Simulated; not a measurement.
A periodic model of liquid or glassy (it is in mid-quench) Si24O48C: The frame is taken from the quench, at a set temperature of 2537 K (mean kinetic temperature of the ramp that ends there 2702 K), run with the CHGNet potential and a short-range wall. O atoms were pushed apart under 1.9 Å during the dynamics, to hinder bonds among them. The volume is set by the preparation, not predicted. It is a model cell: composition and starting density were chosen by hand, and all elements were melted together. The stretch lasted under a few ps.

```
CO48Si24
1.0
   10.31487     0.00000     0.00000
    0.00000    10.31487     0.00000
    0.00000     0.00000    10.31487
Si O C
24 48 1
Direct
  0.91450   0.00480   0.09182
  0.82155   0.58169   0.68462
  0.11547   0.05999   0.24857
  0.51828   0.21967   0.12366
  0.40396   0.67770   0.06836
  0.38322   0.39154   0.62146
  0.38264   0.96894   0.11576
  0.09140   0.47860   0.59468
  0.02557   0.82652   0.44846
  0.13778   0.33827   0.81819
  0.58372   0.93451   0.74699
  0.34355   0.15390   0.73698
  0.95908   0.29221   0.35293
  0.94459   0.50881   0.03295
  0.67754   0.61564   0.40508
  0.38589   0.71121   0.77982
  0.43492   0.46013   0.29929
  0.85867   0.26082   0.94050
  0.17246   0.92615   0.71424
  0.60729   0.34289   0.83719
  0.92804   0.58166   0.29645
  0.68113   0.86813   0.46543
  0.89159   0.87041   0.82613
  0.73303   0.09746   0.29222
  0.83898   0.73502   0.76330
  0.81424   0.21770   0.35078
  0.51898   0.33773   0.69814
  0.34901   0.65435   0.93407
  0.06014   0.04466   0.10060
  0.29248   0.81238   0.72545
  0.44192   0.31111   0.23517
  0.86366   0.87284   0.98655
  0.18932   0.40166   0.69370
  0.27871   0.01446   0.23710
  0.56774   0.51634   0.34441
  0.32310   0.22653   0.60257
  0.04701   0.35206   0.47456
  0.73605   0.26248   0.84026
  0.93875   0.47021   0.67616
  0.74150   0.97299   0.80942
  0.61501   0.94389   0.59176
  0.85510   0.39693   0.02370
  0.94229   0.61233   0.13617
  0.04698   0.92027   0.79228
  0.00818   0.69100   0.38497
  0.05449   0.19006   0.28121
  0.07659   0.91672   0.31614
  0.55496   0.64538   0.00810
  0.78563   0.58878   0.95063
  0.46725   0.05031   0.78765
  0.47147   0.06830   0.05582
  0.53584   0.28622   0.97343
  0.61996   0.01668   0.37200
  0.85401   0.15226   0.03247
  0.98975   0.25540   0.83397
  0.75670   0.59657   0.54179
  0.35960   0.43994   0.43750
  0.36589   0.81040   0.15187
  0.82765   0.00347   0.21712
  0.10030   0.88050   0.56703
  0.62894   0.52622   0.82172
  0.49031   0.81697   0.76974
  0.40926   0.57073   0.72092
  0.63891   0.18038   0.18925
  0.78073   0.64890   0.31035
  0.84774   0.85106   0.50587
  0.59437   0.74974   0.40508
  0.39715   0.58119   0.19494
  0.26046   0.24408   0.88761
  0.21266   0.05997   0.68073
  0.07849   0.46243   0.92287
  0.90735   0.43384   0.29946
  0.65586   0.59488   0.93756
```

All values below come from PBE, scalar-relativistic without spin-orbit coupling (plane waves to 420 eV, PAW). Sampling: the zone centre alone; Fermi-Dirac width 0.1 eV; no spin polarisation.

What static pressure (without the ions' kinetic part) does the frame have on this sampling and cutoff?

-0.17 GPa

Which atoms bear the largest forces, and how large is the r.m.s. force component?

Si10 (10.07 eV/Å along [-0.40, -0.32, 0.86]), Si19 (8.69 eV/Å along [0.11, -0.89, -0.45]), O30 (8.52 eV/Å along [-0.89, 0.42, -0.15]), Si14 (8.20 eV/Å along [0.56, 0.11, -0.82]), Si3 (8.07 eV/Å along [0.56, -0.83, -0.09]), Si18 (7.79 eV/Å along [0.36, 0.45, -0.82]), Si7 (7.49 eV/Å along [-0.77, -0.45, 0.46]), O54 (7.39 eV/Å along [0.05, -0.85, 0.52]). The r.m.s. component is 2.69 eV/Å.
